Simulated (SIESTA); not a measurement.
Input and output of a relaxation of cell and atoms for CaMoF6 (R-3, 8 atoms in the cell) (SIESTA).

Computed with LDA PW92, numerical atomic orbitals DZP, PseudoDojo LDA standard norm-conserving potentials (rewritten from UPF to PSML) (SIESTA).

```xyz
8
Lattice="2.8027 1.6182 4.9543 -2.8027 1.6182 4.9543 0.0000 -3.2363 4.9543" Properties=species:S:1:pos:R:3 pbc="T T T"
Ca     0.0000     0.0000     7.4315
Mo     0.0000     0.0000     0.0000
F     -0.5394    -1.7551     6.1202
F      0.5394     1.7551     8.7428
F      1.7896     0.4104     6.1202
F     -1.7896    -0.4104     8.7428
F     -1.2502     1.3447     6.1202
F      1.2502    -1.3447     8.7428
```
Moments meant for the start (each program seeds them in its own way; μB, in the order of the atoms Ca Mo F F F F F F): 0.0 2.0 0.0 0.0 0.0 0.0 0.0 0.0.

Reference input (self-consistent single point, DFT, LDA PW92, numerical atomic orbitals DZP, PseudoDojo LDA standard norm-conserving potentials (rewritten from UPF to PSML)): XC.functional = LDA; XC.authors = PW92; potentials = PseudoDojo LDA standard; PAO.BasisSize = DZP; PAO.EnergyShift = 0.005 Ry; MeshCutoff = 400 Ry; kgrid.MonkhorstPack = 3 3 3; OccupationFunction = FD; ElectronicTemperature = 116.05 K; Spin = polarized; DM.InitSpin = [1 +0.00, 2 +2.00, 3 +0.00, 4 +0.00, 5 +0.00, 6 +0.00, 7 +0.00, 8 +0.00]; MaxSCFIterations = 150. This run's input differs from it in these lines:

```diff
@@ -59,2 +59,7 @@
 Diag.ParallelOverK           true
+MD.TypeOfRun                 CG
+MD.Steps                     40
+MD.MaxForceTol               0.02 eV/Ang
+MD.VariableCell              true
+MD.MaxStressTol              0.05 GPa
 WriteForces                  true
```

The program printed (abridged):

```
        iscf     Eharris(eV)        E_KS(eV)     FreeEng(eV)     dDmax    Ef(eV) dHmax(eV)
   scf:    1    -6946.488271    -6971.178921    -6971.191073  0.868504 -1.934332 18.609727
     spin moment: {S} , |S| = {        0.0        0.0    1.92593 }     1.92593
   scf:    2    -6983.894788    -6977.923736    -6977.935027  0.103665 -2.977840 13.133595
     spin moment: {S} , |S| = {        0.0        0.0    2.00000 }     2.00000
   scf:    3    -6985.552907    -6984.417336    -6984.426494  0.247398 -5.354894  1.499995
     spin moment: {S} , |S| = {        0.0        0.0    2.00000 }     2.00000
   [... lines left out ...]
     spin moment: {S} , |S| = {        0.0        0.0    2.00000 }     2.00000
   scf:   18    -6984.514191    -6984.514190    -6984.522809  0.000021 -5.459826  0.000450
     spin moment: {S} , |S| = {        0.0        0.0    2.00000 }     2.00000
   scf:   19    -6984.514191    -6984.514190    -6984.522809  0.000015 -5.459854  0.000503
     spin moment: {S} , |S| = {        0.0        0.0    2.00000 }     2.00000
   scf:   20    -6984.514191    -6984.514190    -6984.522809  0.000009 -5.459870  0.000499
     spin moment: {S} , |S| = {        0.0        0.0    2.00000 }     2.00000
SCF Convergence by DM+H criterion
max |DM_out - DM_in|         :     0.0000092079
max |H_out - H_in|      (eV) :     0.0004986116
SCF cycle converged after 20 iterations

Using DM_out to compute the final energy and forces

siesta: E_KS(eV) =            -6984.5142

siesta: E_KS - E_eggbox =     -6984.5142

siesta: Atomic forces (eV/Ang):
     1   -0.000000    0.000000   -0.000000
   [... lines left out ...]
siesta: Pressure (static):        -23.58011401  kBar
siesta: Pressure (total):        -23.58011401  kBar
No target stress found, assuming hydrostatic MD.TargetPressure.
Target stress (kBar)
   [... lines left out, up to the last geometry ...]
outcell: Cell volume (Ang**3)        :    109.6212
        iscf     Eharris(eV)        E_KS(eV)     FreeEng(eV)     dDmax    Ef(eV) dHmax(eV)
siesta: Pressure (static):        -11.84621414  kBar
siesta: Pressure (total):        -11.84621414  kBar
outcell: Cell volume (Ang**3)        :    109.6212
siesta: FreeEng =     -6984.926988
   [... lines left out ...]
               2s      2s      2py     2pz     2px     2py     2pz     2px
               3Pdxy   3Pdyz   3Pdz2   3Pdxz   3Pdx2-y2
   3  3.697   0.951  -0.002   1.000   0.995   1.007  -0.092  -0.082  -0.087
              0.001   0.001   0.001   0.001   0.002
   4  3.696   0.951  -0.002   1.000   0.995   1.007  -0.092  -0.082  -0.087
   [... 9 lines left out ...]

mulliken: Qtot =       32.000

Mulliken Atomic Populations:
Atom #   charge [q] valence [e]      Sz [e]  Species
     1     1.356786    8.643214   -0.006966  Ca
     2     1.205813   12.794187    1.800754  Mo
     3    -0.427357    7.427357    0.034216  F
     4    -0.426846    7.426846    0.034522  F
     5    -0.427356    7.427356    0.034215  F
     6    -0.426844    7.426844    0.034522  F
     7    -0.427357    7.427357    0.034213  F
     8    -0.426839    7.426839    0.034523  F
 Total     0.000000                2.000000
```

The relaxation stopped at its limit of 40 steps, unconverged: the largest force was still 0.07 eV/Å (target 0.02) and the pressure -1.2 GPa, so the last cell is not the equilibrium one.

The starting cell comes from a database of computed structures (which also holds hypothetical and non-ambient phases and stackings), without a prior relaxation at this level. Values carry the incompleteness of an atom-centred basis.

Cost on one core of a shared machine: roughly 20 min.
